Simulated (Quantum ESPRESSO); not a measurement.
# Worked example: self-consistent single point of BaS₂ (C2/c, 6 atoms in the cell) in Quantum ESPRESSO

Method: PBEsol, GBRV 1.5 ultrasoft (PBESOL) pseudopotentials (plane waves; Quantum ESPRESSO).

The input file:

```fortran
&control
  calculation = 'scf',
  prefix = 'pwscf',
  outdir = './tmp',
  pseudo_dir = './',
  tprnfor = .true.,
  tstress = .true.,
/
&system
  ibrav = 0,
  nat = 6,
  ntyp = 2,
  ecutwfc = 40,
  ecutrho = 200,
  occupations = 'smearing',
  smearing = 'gauss',
  degauss = 0.00147,
/
&electrons
  conv_thr = 1.0d-10,
  mixing_beta = 0.3,
/
ATOMIC_SPECIES
Ba   137.3270  ba_pbesol_v1.uspp.F.UPF
S     32.0600  s_pbesol_v1.4.uspp.F.UPF
ATOMIC_POSITIONS crystal
Ba    0.14243000    0.85757000    0.25000000
Ba    0.85757000    0.14243000    0.75000000
S     0.48469000    0.19199000    0.97964000
S     0.51531000    0.80801000    0.02036000
S     0.80801000    0.51531000    0.52036000
S     0.19199000    0.48469000    0.47964000
K_POINTS automatic
6 6 3  0 0 0
CELL_PARAMETERS angstrom
   4.68567500    -2.40368000     0.00000000
   4.68567500     2.40368000     0.00000000
  -4.26921000     0.00000000     8.04129900
```

Output, abridged:

```
     Message from routine setup:
     using ibrav=0 with symmetry is DISCOURAGED, use correct ibrav instead
     G-vector sticks info
     --------------------
     sticks:   dense  smooth     PW     G-vecs:    dense   smooth      PW
     Sum        1287    1029    297                58485    41761    6835

     bravais-lattice index     =            0
     lattice parameter (alat)  =       9.9517  a.u.
     unit-cell volume          =    1222.3670 (a.u.)^3
     number of atoms/cell      =            6
     number of atomic types    =            2
     number of electrons       =        44.00
     number of Kohn-Sham states=           26
     kinetic-energy cutoff     =      40.0000  Ry
     charge density cutoff     =     200.0000  Ry
     scf convergence threshold =      1.0E-10
     mixing beta               =       0.3000
     number of iterations used =            8  plain     mixing
     Exchange-correlation= SLA  PW   PSX  PSC
                           (   1   4  10   8   0   0   0)

     crystal axes: (cart. coord. in units of alat)
               a(1) = (   0.889758  -0.456432   0.000000 )
               a(2) = (   0.889758   0.456432   0.000000 )
               a(3) = (  -0.810676   0.000000   1.526954 )

     reciprocal axes: (cart. coord. in units 2 pi/alat)
               b(1) = (  0.561950 -1.095453  0.298345 )
               b(2) = (  0.561950  1.095453  0.298345 )
               b(3) = ( -0.000000  0.000000  0.654899 )

     ./ba_pbesol_v1.uspp.F.UPF
     Pseudo is Ultrasoft + core correction, Zval = 10.0
     Using radial grid of  907 points,  7 beta functions with:
     Q(r) pseudized with  6 coefficients,  rinner =    1.700   1.700   1.700
                                                       1.700   1.700   1.700
                                                       1.700

     ./s_pbesol_v1.4.uspp.F.UPF
     Pseudo is Ultrasoft + core correction, Zval =  6.0
     Using radial grid of  907 points,  6 beta functions with:
     Q(r) pseudized with  8 coefficients,  rinner =    1.300   1.300   1.300
                                                       1.300   1.300

     atomic species   valence    mass     pseudopotential
     Ba               10.00   137.32700     Ba( 1.00)
     S                 6.00    32.06000     S ( 1.00)

      4 Sym. Ops., with inversion, found ( 2 have fractional translation)

   Cartesian axes

     site n.     atom                  positions (alat units)
         1        Ba     tau(   1) = (   0.6870891   0.3264130   0.3817385  )
         2        Ba     tau(   2) = (   0.2817511  -0.3264130   1.1452156  )
         3        S      tau(   3) = (  -0.1920891  -0.1335978   1.4958654  )
         4        S      tau(   4) = (   1.1609293   0.1335978   0.0310888  )
         5        S      tau(   5) = (   0.7555913  -0.1335978   0.7945659  )
         6        S      tau(   6) = (   0.2132489   0.1335978   0.7323883  )

     number of k points=    34  Gaussian smearing, width (Ry)=  0.0015
                       cart. coord. in units 2pi/alat
        k(    1) = (   0.0000000   0.0000000   0.0000000), wk =   0.0185185
        k(    2) = (   0.0000000   0.0000000   0.2182995), wk =   0.0370370
        k(    3) = (   0.0936584   0.1825754   0.0497242), wk =   0.0740741
   [... 31 lines left out ...]

     Dense  grid:    58485 G-vectors     FFT dimensions: (  45,  45,  80)

     Smooth grid:    41761 G-vectors     FFT dimensions: (  45,  45,  72)

     Initial potential from superposition of free atoms

     starting charge      43.9722, renormalised to      44.0000

     negative rho (up, down):  1.934E-01 0.000E+00

     Self-consistent Calculation

     iteration #  1     ecut=    40.00 Ry     beta= 0.30
     Davidson diagonalization with overlap
     ethr =  1.00E-02,  avg # of iterations =  2.6

     Threshold (ethr) on eigenvalues was too large:
     Diagonalizing with lowered threshold

     Davidson diagonalization with overlap
     ethr =  3.53E-04,  avg # of iterations =  2.1

     negative rho (up, down):  1.891E-01 0.000E+00

     total energy              =    -237.02676295 Ry
     estimated scf accuracy    <       0.14630907 Ry

     iteration #  2     ecut=    40.00 Ry     beta= 0.30
     Davidson diagonalization with overlap
     ethr =  3.33E-04,  avg # of iterations =  2.0

     negative rho (up, down):  1.826E-01 0.000E+00

     total energy              =    -237.02363348 Ry
     estimated scf accuracy    <       0.04644469 Ry

     iteration #  3     ecut=    40.00 Ry     beta= 0.30
     Davidson diagonalization with overlap
     ethr =  1.06E-04,  avg # of iterations =  3.7

     negative rho (up, down):  1.784E-01 0.000E+00

     total energy              =    -237.02982639 Ry
     estimated scf accuracy    <       0.00541308 Ry

   [... 11 blocks of this kind left out ...]

     iteration # 15     ecut=    40.00 Ry     beta= 0.30
     Davidson diagonalization with overlap
     ethr =  9.52E-13,  avg # of iterations =  4.1

     negative rho (up, down):  1.772E-01 0.000E+00

     total energy              =    -237.03114661 Ry
     estimated scf accuracy    <          2.9E-10 Ry

     iteration # 16     ecut=    40.00 Ry     beta= 0.30
     Davidson diagonalization with overlap
     ethr =  6.57E-13,  avg # of iterations =  2.0

     negative rho (up, down):  1.772E-01 0.000E+00

     End of self-consistent calculation

          k = 0.0000 0.0000 0.0000 (  5217 PWs)   bands (ev):

   -21.0882 -21.0706  -8.7330  -8.3863  -6.3330  -6.3043  -6.2934  -6.2636
    -6.2451  -5.8000  -4.0561  -3.9488   0.7775   0.8468   1.8312   2.6649
     3.0088   3.1669   4.5879   4.8213   5.2287   5.4559   8.2981   8.7614
     9.0976   9.5096

          k = 0.0000 0.0000 0.2183 (  5185 PWs)   bands (ev):

   -21.0838 -21.0750  -8.6562  -8.4846  -6.3200  -6.3103  -6.2896  -6.2645
    -6.1310  -5.9044  -4.0296  -3.9760   0.7830   0.8093   2.1452   2.6965
     2.8175   2.8898   4.7629   4.9731   5.1117   5.2594   8.2357   8.5892
     9.0892   9.4779

   [... 32 blocks of this kind left out ...]

     the Fermi energy is     6.4041 ev

!    total energy              =    -237.03114661 Ry
     estimated scf accuracy    <          3.8E-12 Ry
     smearing contrib. (-TS)   =      -0.00000000 Ry
     internal energy E=F+TS    =    -237.03114661 Ry

     The total energy is F=E-TS. E is the sum of the following terms:
     one-electron contribution =     -18.62889670 Ry
     hartree contribution      =      27.13643345 Ry
     xc contribution           =     -88.69770383 Ry
     ewald contribution        =    -156.84097953 Ry

     convergence has been achieved in  16 iterations

     negative rho (up, down):  1.772E-01 0.000E+00

     Forces acting on atoms (cartesian axes, Ry/au):

     atom    1 type  1   force =     0.00000000    0.00127182    0.00000000
     atom    2 type  1   force =     0.00000000   -0.00127182    0.00000000
     atom    3 type  2   force =     0.00595759    0.00422290   -0.00091161
     atom    4 type  2   force =    -0.00595759   -0.00422290    0.00091161
     atom    5 type  2   force =    -0.00595759    0.00422290    0.00091161
     atom    6 type  2   force =     0.00595759   -0.00422290   -0.00091161

     Total force =     0.014828     Total SCF correction =     0.000003

     negative rho (up, down):  1.772E-01 0.000E+00
          total   stress  (Ry/bohr**3)                   (kbar)     P=      -19.02
  -0.00012701   0.00000000  -0.00001727          -18.68        0.00       -2.54
   0.00000000  -0.00012461   0.00000000            0.00      -18.33        0.00
  -0.00001727   0.00000000  -0.00013630           -2.54        0.00      -20.05

   JOB DONE.
```

The run converged in 16 iterations.

The starting cell comes from a database of computed structures (which also holds hypothetical and non-ambient phases and stackings), without a prior relaxation at this level.

Cost on one core of a shared machine: roughly 3 min.
